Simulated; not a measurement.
We consider LiGaO2 (R-3m, No. 166, 4 atoms in the cell; start mp-8002; a measured phase of this formula has another space group), described by PBE-D4 (PAW).

Run with plane-wave cutoff 500 eV, 16×16×16 k mesh, gaussian smearing 0.02 eV, scalar-relativistic PAW data made under PBE.

Cell (relaxed at this level):

```cif
data_GaLiO2
_chemical_formula_sum 'Li1 Ga1 O2'
_space_group_name_H-M_alt 'P 1'
_space_group_IT_number 1
_cell_length_a 5.08546
_cell_length_b 5.08546
_cell_length_c 5.08546
_cell_angle_alpha 33.411
_cell_angle_beta 33.411
_cell_angle_gamma 33.411
loop_
_space_group_symop_operation_xyz
  'x, y, z'
loop_
_atom_site_label
_atom_site_type_symbol
_atom_site_fract_x
_atom_site_fract_y
_atom_site_fract_z
_atom_site_occupancy
Li1 Li 0.00000 0.00000 0.00000 1
Ga1 Ga 0.50000 0.50000 0.50000 1
O1 O 0.75719 0.75719 0.75719 1
O2 O 0.24281 0.24281 0.24281 1
```

What does this level give for the band gap?


band gap: 3.97 eV (on the SCF k mesh)

Note: the relaxation could not lower the start's symmetry, so the cell can be a saddle point above a distorted one.

Spin–orbit coupling is not included.

Computed values are for the static lattice.

Cost on a shared machine: roughly 70 core-seconds.

A start named mp-… is a Materials Project structure, which need not be a measured phase.
